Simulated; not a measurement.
The reference is HfN in the rock salt structure (space group Fm-3m, No. 225; a = 4.548 Å). Axes: x, y, z lie along the cube axes.

Structures relaxed with Kohn–Sham DFT with the PBE functional, run with PAW and 420 eV plane waves, scalar-relativistic without spin-orbit coupling.

Base:

Simulated powder pattern, Cu Kα1, λ = 1.54056 Å (kinematic, ideal powder, no thermal factors, no anomalous dispersion; the 14 strongest lines at most, above 2 %, up to 2θ = 90°):

```
2θ (°)  I/Imax (%)    hkl
------  ----------  -----
34.12          100  (111)
39.60           68  (200)
57.25           46  (220)
68.35           44  (311)
71.85           16  (222)
85.29          7.7  (400)
```

Perturbation: the cell is compressed by 1.49 % along z with no lateral relaxation, atoms relaxed at fixed cell.

After the change:

Simulated powder pattern, Cu Kα1, λ = 1.54056 Å (kinematic, ideal powder, no thermal factors, no anomalous dispersion; the 14 strongest lines at most, above 2 %, up to 2θ = 90°):

```json
[
 {"2θ (°)": "34.30", "I/Imax (%)": "100", "hkl": "(111)"},
 {"2θ (°)": "39.60", "I/Imax (%)": "46", "hkl": "(200)"},
 {"2θ (°)": "40.23", "I/Imax (%)": "22", "hkl": "(002)"},
 {"2θ (°)": "57.25", "I/Imax (%)": "16", "hkl": "(220)"},
 {"2θ (°)": "57.72", "I/Imax (%)": "31", "hkl": "(202)"},
 {"2θ (°)": "68.46", "I/Imax (%)": "30", "hkl": "(311)"},
 {"2θ (°)": "69.32", "I/Imax (%)": "14", "hkl": "(113)"},
 {"2θ (°)": "72.27", "I/Imax (%)": "16", "hkl": "(222)"},
 {"2θ (°)": "85.29", "I/Imax (%)": "5.2", "hkl": "(400)"},
 {"2θ (°)": "86.90", "I/Imax (%)": "2.5", "hkl": "(004)"}
]
```

The indices refer to the base's conventional cell; one index is shown for lines that coincide. The space group is now I4/mmm (No. 139).

The cells carry an imposed strain or load. Whether these cells are dynamically stable was not tested. All final runs are without spin polarisation. An odd electron count without spin: HfN.
